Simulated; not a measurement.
Consider this model of alpha cristobalite, N on a O site. The frame is taken from a snapshot of dynamics held at 400 K (mean kinetic temperature of the stretch 357 K), run with the CHGNet potential and a short-range wall. The name is that of the starting crystal, which the dynamics can distort; the cell is held at a set size, which can lie a per cent or two off the relaxed lattice, and any defect was built in by hand and is neutral. The stretch lasted under a few ps.

```
CELL_PARAMETERS angstrom
     10.22272     0.00000     0.00000
      0.00000    10.22272     0.00000
      0.00000     0.00000     7.13834
ATOMIC_POSITIONS crystal
  Si 0.38327 0.11056 0.71486
  Si 0.10871 0.38575 0.22168
  Si 0.36865 0.36491 0.49358
  Si 0.14796 0.12904 0.00239
  O  0.27142 0.15785 0.86591
  O  0.37174 0.21083 0.52329
  O  0.24194 0.39571 0.34825
  O  0.34891 0.45164 0.68671
  O  0.16422 0.03272 0.18504
  O  0.03090 0.07568 0.87027
  O  0.12453 0.27167 0.08251
  O  0.49621 0.43620 0.39047
  Si 0.38655 0.59707 0.77186
  Si 0.11864 0.89377 0.27437
  Si 0.35959 0.84530 0.50320
  Si 0.13365 0.65110 0.99167
  O  0.28589 0.63106 0.94155
  O  0.39763 0.71041 0.61326
  O  0.21021 0.83000 0.43362
  O  0.35733 0.96606 0.64777
  O  0.08825 0.53082 0.13533
  O  0.04288 0.63478 0.81738
  O  0.10244 0.79127 0.09927
  O  0.45403 0.88692 0.33183
  Si 0.88103 0.08759 0.77438
  Si 0.62699 0.40218 0.27102
  Si 0.87077 0.34253 0.51708
  Si 0.62886 0.15702 0.00181
  O  0.77743 0.13740 0.93181
  O  0.88460 0.20521 0.62116
  O  0.73366 0.35108 0.41614
  O  0.87891 0.46720 0.65753
  O  0.60528 0.04333 0.16256
  N  0.52853 0.14278 0.82256
  O  0.61646 0.29824 0.10287
  O  0.98486 0.35251 0.35894
  Si 0.89319 0.61821 0.72922
  Si 0.60066 0.89438 0.23447
  Si 0.85170 0.86506 0.49425
  Si 0.64780 0.64089 0.99649
  O  0.78672 0.66288 0.88742
  O  0.87425 0.71314 0.54877
  O  0.71649 0.86301 0.38196
  O  0.82893 0.95223 0.68322
  O  0.66598 0.54531 0.17856
  O  0.53263 0.58622 0.86046
  O  0.60450 0.78684 0.05914
  O  0.97320 0.90727 0.36122
```

These are PBE, scalar-relativistic without spin-orbit coupling (plane waves to 420 eV, PAW) values and carry that method's errors. Sampling: a 2×2×3 Γ-centred mesh; Fermi-Dirac width 0.02 eV; collinear spin, started from a total moment of 1 μB (at the end a net moment of 1.0 μB).

**Question.** What static pressure (without the ions' kinetic part) does the frame have on this sampling and cutoff?

**Answer.** 5.6 kbar

**Question.** Predict the force on each atom.

**Answer.** 
```
atom     Fx     Fy     Fz
----  -----  -----  -----
Si1   -0.06   2.49  -0.31
Si2    0.24   2.47   3.38
Si3   -1.52   2.78  -1.72
Si4   -0.21  -0.48  -0.01
O5     1.02  -0.86  -0.48
O6     0.36  -1.89   1.56
O7     1.18  -0.36   1.05
O8    -0.01   0.26  -0.09
O9     0.52   0.13  -0.20
O10   -1.74  -0.34  -0.72
O11   -0.49  -0.94  -1.72
O12   -0.72  -1.26   0.15
Si13   0.65  -0.85  -0.08
Si14  -0.91  -0.92  -1.36
Si15   0.39  -0.77   0.15
Si16  -0.45  -0.39   3.23
O17    0.39   0.39  -0.40
O18   -0.27   0.58  -0.52
O19   -0.01   0.13  -0.23
O20    0.16  -0.49   0.48
O21    0.13   0.41  -0.56
O22   -1.98   0.17  -2.46
O23    0.67  -0.70  -0.53
O24    0.59  -0.71   0.06
Si25   1.06   1.20   0.75
Si26  -0.25   1.71  -0.23
Si27   1.68   1.04  -0.53
Si28   0.72  -0.75   1.72
O29    0.70  -0.33  -0.14
O30    0.26  -0.90   0.29
O31   -0.82  -0.38  -0.22
O32    0.08   0.41   0.80
O33    0.23   0.48  -0.28
N34   -1.29   0.02  -1.09
O35   -0.54  -0.43  -0.49
O36   -0.04   0.01   0.02
Si37   0.57  -0.34   0.14
Si38  -0.77  -0.77  -0.71
Si39   0.43  -0.81  -0.19
Si40  -0.02  -0.18   0.19
O41    0.09  -0.75  -0.15
O42    0.40  -0.35   0.47
O43   -0.86   0.43  -0.56
O44    0.63   0.25  -0.07
O45    0.19  -0.30  -0.25
O46    0.33  -0.27   0.08
O47   -0.12   1.33   1.24
O48   -0.58   0.83   0.56
```
(forces in eV/Å)
